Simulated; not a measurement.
# A computed series for BaAg2GeS4: response to strain

Start from BaAg₂GeS₄ (space group I-42m, No. 121; a = 6.8460 Å, c = 8.2794 Å).

Strains are applied to the cell and any free atomic positions relax.

Level of theory: DFT with PBE, PAW potentials and a 420 eV plane-wave cutoff, spin-orbit coupling left out.

Notes on the quantities. energy relative to the base: free energy F.

```tsv
isotropic strain (%)	energy relative to the base (meV/atom)
-3	34.1
-2.25	18.6
-1.5	?
-0.75	1.9
0	0.0
```

### Question
Fit ΔE = Aε² + Bε³ (ε in %) to the rows shown and predict the withheld row.

### Answer
Least squares on the printed values gives A = 3.32 and B = -0.16 meV/atom (largest residual 0.0 meV/atom); this predicts 8.0 meV/atom, and the run gives 8.0 meV/atom, in agreement.

No phonon test of stability was made.
